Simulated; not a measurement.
# A computed series for AlN: alloy series

Start from AlN in the zinc blende structure (space group F-43m, No. 216; a = 4.378 Å).

The other end (x = 1) is GaN in the zinc blende structure (space group F-43m, No. 216): 11.38 Å³/atom, gap 1.70 eV; this end may not be an ambient phase.

Ga replaces a fraction x of Al; each row is one arrangement (x, atoms in the cell, starting space group or random), fully relaxed.

Calculations: plane-wave PAW DFT at the PBEsol level (unnamed code 420 eV), no spin-orbit coupling.

Notes on the quantities. gap character: in this cell's own zone, which can be folded.

```json
[
 {"variant": "base", "mixing energy": "–", "band gap": "3.19 eV", "gap character": "–"},
 {"variant": "x(Ga) = 0.25, 8 atoms, R3m", "mixing energy": "+4 meV/atom", "band gap": "2.89 eV", "gap character": "indirect, Γ → F"},
 {"variant": "x(Ga) = 0.333, 6 atoms, Imm2", "mixing energy": "0 meV/atom", "band gap": "3.18 eV", "gap character": "direct at Γ"},
 {"variant": "x(Ga) = 0.5, 8 atoms, Cm", "mixing energy": "+1 meV/atom", "band gap": "2.77 eV", "gap character": "direct at Γ"}
]
```

These are small ordered cells, not random alloys; other orderings at the same x differ. No phonon test of stability was made. This is not the structure that AlN has at room temperature and ambient pressure. This is not the structure that GaN has at room temperature and ambient pressure. Labels are those of the standard path for the cell's own space group.
